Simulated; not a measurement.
Model: beta-cristobalite SiO2(111) with single silanols, 2x2 cell, lowest Si atoms H-capped and held; cell 10.3 x 10.3 Å at 60°; in-plane lattice constant set by hand; about 7 Å thick over the host's atoms, 24 atoms held. These are PBE-D3(BJ) (plane waves to 420 eV, PAW) values and carry that method's errors. k mesh 1 x 1 x 1. The slab states were run without spin polarisation. No spin-orbit coupling. A thicker slab, a larger cell or a denser mesh can move such energies by a tenth of an eV or more. Barriers come from a climbing-image nudged elastic band between relaxed ends, or a saddle search from its top (force threshold 0.05 eV/Å), without zero-point or thermal terms. The ends were relaxed from one prepared geometry each.

Consider this step: H2O attacks the fragment of SnCl4 (twice exchanged) and HCl forms, starting from the surface left by an earlier step (the surface fragment of SnCl4 exchanges a second ligand with a neighbouring O-H group), after HCl has left.

Top of the path, atoms near the reaction:

```csv
atom,x (Å),y (Å),z (Å)
O(29),5.463,5.137,7.483
O(48),4.935,7.851,8.981
O(50),7.334,5.038,9.116
O(52),2.211,4.257,9.151
H(53),3.013,3.754,9.449
Sn(a0),5.948,6.318,9.744
Cl(a2),4.858,3.329,10.337
Cl(a4),7.324,7.473,11.230
O(c0),4.314,5.931,11.017
H(c1),4.319,4.835,10.931
H(c2),3.484,6.271,10.622
```

A partial Hessian moves only the atoms 12, 48, 50, a0, a2, c0, c1, c2; the rest stay at rest.

What modes does it give at the top, and is this a first-order saddle within these atoms?

121i, 69, 105, 108, 122, 135, 185, 245, 259, 340, 369, 380, 416, 465, 576, 626, 648, 795, 816, 881, 1015, 1396, 1778, 3602 cm^-1. One clearly imaginary mode, so it is.

At the start the same atoms give 56, 86, 106, 123, 128, 162, 188, 206, 229, 243, 273, 332, 348, 369, 533, 557, 587, 626, 650, 813, 905, 1570, 3578, 3686 cm^-1. What is the zero-point correction to the barrier?

Zero-point correction -0.06 eV, half the sum of the real modes at the top less that at the start, which turns the barrier of 0.72 eV into 0.65 eV.

The cristobalite slab is an idealised model of a hydroxylated silica surface, not a relaxed bulk phase.
